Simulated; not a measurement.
Base system: InAs in the zinc blende structure (space group F-43m, No. 216; a = 6.108 Å). Axes: x, y, z lie along the cube axes.

Computed with r2SCAN, PAW, 500 eV (without spin-orbit coupling), earlier PAW set.

Strains are applied to the cell and any free atomic positions relax; under stress the whole cell relaxes.

One change was made to it. Results:

```csv
quantity,base,after
band gap,0.08 eV,zero
energy relative to the base (free energy F),0 meV/atom,+78 meV/atom
```

Problem. Which of these changes matches the shifts?
A. tensor shear ε_xz = +2.76 %
B. uniaxial strain ε_xx = +4.41 %
C. isotropic strain +4.47 %

Solution. C, isotropic strain +4.47 %. For comparison, the energy relative to the base in the other runs: uniaxial strain ε_xx = +4.41 % gives +14 meV/atom; tensor shear ε_xz = +2.76 % gives +10 meV/atom.

The mesh was chosen for an insulator and is coarse for the gapless case. Stability under load was not tested beyond the relaxation. The final runs are not spin-polarised. Gaps under 0.05 eV, about the width of the smearing, are given as zero. The zero or small gap of InAs can change with the level of theory.
